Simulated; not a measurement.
cubic BaZrO3 (0 0 1) on germanium (0 0 1) (film strained to the substrate, faces as cut)

A periodic stack without vacuum, cubic BaZrO3 (0 0 1) on germanium (0 0 1) (film strained to the substrate, faces as cut): substrate slab Ge12, film Ba3O7Zr2, surface cells [[1, 0], [1, 1]] and [[0, 1], [-1, 0]], film strained by -3.7 and -3.7 %, faces Ge/Ge and BaO/BaO as cut (like faces can put a slab off its formula).

The start was prepared with a machine-learned potential, and the result is one local minimum, with the in-plane cell held and forces under 0.04 eV/Å; the film can end far from its bulk form.

These are PBE (plane waves to 420 eV, PAW) values and carry that method's errors. Scalar-relativistic, without spin–orbit coupling; PBE gaps are too small against experiment. Its k-point mesh 6×6×1, Fermi–Dirac width 0.05 eV.

- interface area = 16.6 Å²
- period = 29.94 Å
- gaps between the outermost planes at the two interfaces = 1.84 and 2.93 Å
- Ba–Ge contacts across the interfaces within 1.22 times the sum of covalent radii = 7, mean 3.60 Å
- Ge–O contacts across the interfaces within 1.22 times the sum of covalent radii = 1, mean 1.88 Å
- spin-polarised check at this geometry = falls back to no moment
- slope of the mean potential energy in the substrate = -3.9 MV/cm × e

```yaml
crystal:
  lattice:
    - [4.07219, -0.00027, 0.08959]
    - [-0.00011, 4.07289, 0.02754]
    - [1.34132, 1.22322, 29.98302]
  atoms:
    - { symbol: Ge, position: [0.96566, 0.97616, 0.10646] }
    - { symbol: Ge, position: [0.48962, 0.99486, 0.05766] }
    - { symbol: Ge, position: [0.41712, 0.44130, 0.20377] }
    - { symbol: Ge, position: [0.94116, 0.45913, 0.15499] }
    - { symbol: Ge, position: [0.86888, 0.90732, 0.30030] }
    - { symbol: Ge, position: [0.39295, 0.92449, 0.25160] }
    - { symbol: Ge, position: [0.32076, 0.36978, 0.39652] }
    - { symbol: Ge, position: [0.84464, 0.39020, 0.34815] }
    - { symbol: Ge, position: [0.77306, 0.85337, 0.49280] }
    - { symbol: Ge, position: [0.29672, 0.85175, 0.44453] }
    - { symbol: Ge, position: [0.22868, 0.09782, 0.58377] }
    - { symbol: Ge, position: [0.74859, 0.33369, 0.54290] }
    - { symbol: Ba, position: [0.69313, 0.62324, 0.65594] }
    - { symbol: O, position: [0.19829, 0.16369, 0.64533] }
    - { symbol: Ba, position: [0.61876, 0.58256, 0.80641] }
    - { symbol: Zr, position: [0.15703, 0.10879, 0.72933] }
    - { symbol: O, position: [0.66214, 0.11230, 0.71884] }
    - { symbol: O, position: [0.16210, 0.61342, 0.71906] }
    - { symbol: O, position: [0.12401, 0.08660, 0.79578] }
    - { symbol: Ba, position: [0.54166, 0.52798, 0.95974] }
    - { symbol: Zr, position: [0.08268, 0.05675, 0.87948] }
    - { symbol: O, position: [0.58782, 0.06080, 0.86905] }
    - { symbol: O, position: [0.08758, 0.56032, 0.86942] }
    - { symbol: O, position: [0.05069, 0.03425, 0.94585] }
```
